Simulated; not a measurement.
Consider Cu$_{3}$N (space group Pm-3m, No. 221; a = 3.827 Å). Axes: x, y, z lie along the cube axes.

Computed with Kohn–Sham DFT with the PBE functional, run with PAW and 420 eV plane waves, no spin-orbit coupling.

Before the change:

- Valley order: M along ⟨110⟩ 0.22 eV; Γ 0.97 eV; X along ⟨100⟩ 1.52 eV
- Volume per atom: 14.01 Å³
- Pressure: 0.00 GPa

Modification: biaxial strain +1.50 %, plane normal [111], relaxed out of plane (Cartesian); in-plane vectors clamped, the third vector and the atoms free.

Q: Predict the new valley order, volume per atom and pressure.

A: The valley order (the lowest conduction-band levels at M, Γ and X, energy above the VBM, named in the base's zone) goes from M along ⟨110⟩ 0.22 eV; Γ 0.97 eV; X along ⟨100⟩ 1.52 eV to M along [110] 0.14 eV; Γ 0.83 eV; X along [100] 1.38 eV; the volume per atom increases by 0.11 Å³ (14.01 Å³ → 14.12 Å³); the pressure (mean of the normal stresses, compression positive) goes from zero to -0.90 GPa.

The levels and masses belong to the bands next to the band gap. Stability against distortions was not tested. All final runs are without spin polarisation.
